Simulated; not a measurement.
Point defects in K

The parent structure is a 12-atom supercell of K in the bcc (W type) structure (space group Im-3m, No. 229; a = 5.212 Å) at its relaxed geometry.

One neutral defect a cell, atoms relaxed at fixed cell. Displacements are counted after the host atoms' median shift along each cell vector is taken out.

Level of theory: PBEsol, no spin-orbit coupling.

| case | pressure | largest displacement of a host atom from its site in the perfect cell |
|---|---|---|
| perfect supercell | 0.0 GPa | – |
| Cs on a K site, symmetric start | 0.2 GPa | 0.11 Å |
| Rb on a K site | 0.1 GPa | [?] |
| Li interstitial (started 2.75 Å from the nearest host atom) | 0.2 GPa | [?] |
| Li interstitial (started 2.63 Å from the nearest host atom), unshaken start | 0.2 GPa | 1.77 Å |
| H interstitial (started 2.63 Å from the nearest host atom) | 0.0 GPa | [?] |

Question: Complete the table.

Answer: 
- Rb on a K site, largest displacement of a host atom from its site in the perfect cell: 0.06 Å
- Li interstitial (started 2.75 Å from the nearest host atom), largest displacement of a host atom from its site in the perfect cell: 0.83 Å
- H interstitial (started 2.63 Å from the nearest host atom), largest displacement of a host atom from its site in the perfect cell: 0.52 Å

The cell is small, so the values are those of an ordered compound at a high defect concentration; dilute-limit values will differ. The Cs defect, with its symmetric start, kept the site's symmetry and may sit on a saddle. The Li interstitial with the unshaken start had no symmetry to keep, and the host lattice around it rearranged strongly. The others started slightly shaken. All final runs are without spin polarisation.
